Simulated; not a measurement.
Consider a 16-atom cell of (Ga,Zn)(N,O) started in the wurtzite structure, site fractions Ga 0.250, Zn 0.750, N 0.250, O 0.750, short-range order -0.11 among the nearest mixed sites (0 is random, a negative value favours unlike neighbours), space group Pc at the end. Its start:

```
CELL_PARAMETERS angstrom
      6.58914     0.00000     0.00194
      0.00000     5.68617     0.00000
      0.00157     0.00000     5.28454
ATOMIC_POSITIONS crystal
  Ga 0.00871 0.32718 0.99034
  Zn 0.48810 0.33702 0.99946
  Zn 0.26032 0.85287 0.00784
  Zn 0.74850 0.83347 0.00288
  Zn 0.26032 0.14713 0.50784
  Zn 0.74850 0.16653 0.50288
  Zn 0.48810 0.66298 0.49946
  Ga 0.00871 0.67282 0.49034
  O  0.98442 0.35644 0.35654
  O  0.50639 0.32894 0.37987
  N  0.24078 0.82098 0.37931
  O  0.76276 0.82715 0.38775
  N  0.24078 0.17902 0.87931
  O  0.76276 0.17285 0.88775
  O  0.50639 0.67106 0.87987
  O  0.98442 0.64356 0.85654
```

The mixing enthalpy is taken against the end members in the wurtzite type, relaxed in the same cell and mesh.

Levels used, each named beside its values: PBE (plane waves to 420 eV, PAW); HSE06 (plane waves to 420 eV, PAW). Geometries and values that name no level are of the first. Spin–orbit coupling is left out; PBE gaps are too small against experiment. Its k-point mesh 3×4×4, Fermi–Dirac width 0.01 eV. HSE06 ran on meshes of its own (2×3×3); its edges and gaps are taken over the mesh and over extra points off it, mostly where PBE has its edges.

| end member | weight | volume per atom (Å³) | PBE gap (eV) |
|---|---|---|---|
| GaN | 0.250 | 11.76 | 1.71 |
| ZnO | 0.750 | 12.33 | 0.74 |

Task: Predict the alloy's volume, bond lengths, mixing enthalpy and gap.

Result: The volume per atom is 12.32 Å³, the O–Zn bonds (within 1.22 times the sum of covalent radii) is 2.057 Å on average, from 1.948 to 2.285 (18) and the Ga–O bonds (within 1.22 times the sum of covalent radii) is 1.935 Å on average, from 1.925 to 1.944 (6). The N–Zn bonds (within 1.22 times the sum of covalent radii) is 1.965 Å on average, from 1.962 to 1.970 (6) and the Ga–N bonds (within 1.22 times the sum of covalent radii) is 1.863 Å on average, from 1.863 to 1.863 (2). The mixing enthalpy per site of the first mixed sublattice is 91 meV and the departure of the mean lattice parameter from Vegard's line is +0.4 %. The PBE gap over the mesh and listed points off it comes out as 0.45 eV and the HSE06 gap (2×3×3 mesh) comes out as 1.79 eV. The gap bowing from this cell (PBE) comes out as 2.9 eV and the gap bowing from this cell (HSE06) is 4.1 eV.
